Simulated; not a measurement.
The parent structure is Li2S in the anti-fluorite structure (space group Fm-3m, No. 225).

```xyz
3
Lattice="0.0000 2.8528 2.8528 2.8528 0.0000 2.8528 2.8528 2.8528 0.0000" Properties=species:S:1:pos:R:3 pbc="T T T"
Li     1.4264     1.4264     1.4264
Li     4.2792     4.2792     4.2792
S      0.0000     0.0000     0.0000
```

Cartesian axes are those of the cell as printed.

The values are results of DFT with PBE, PAW potentials and a 420 eV plane-wave cutoff, scalar-relativistic without spin-orbit coupling, not measurements.

Strains are applied to the cell and any free atomic positions relax; under biaxial strain the out-of-plane vector relaxes too.

One change was made to it. Results:

The electron mass becomes 0.62 mₑ along k, 0.35 mₑ across (at X) (base: 0.64 mₑ along k, 0.34 mₑ across (at X)); the hole mass amounts to 0.48 mₑ out of plane, 0.96 mₑ in plane (at Γ); the band gap falls by 0.086 eV, from 3.39 eV to 3.31 eV.

**Question.** Name the change that was made.
(A) biaxial strain +0.50 %, plane normal [001], relaxed out of plane
(B) biaxial strain +3.00 %, plane normal [001], relaxed out of plane
(C) biaxial strain +1.50 %, plane normal [001], relaxed out of plane
(D) biaxial strain +2.50 %, plane normal [001], relaxed out of plane

**Answer.** C, biaxial strain +1.50 %, plane normal [001], relaxed out of plane. For comparison, the band gap in the other runs: biaxial strain +0.50 %, plane normal [001], relaxed out of plane gives 3.36 eV; biaxial strain +2.50 %, plane normal [001], relaxed out of plane gives 3.26 eV; biaxial strain +3.00 %, plane normal [001], relaxed out of plane gives 3.23 eV.

Masses are band curvatures over ±0.01 Å⁻¹ around the edge. Along k means along the line from Γ to the band edge. Stability against distortions was not tested.
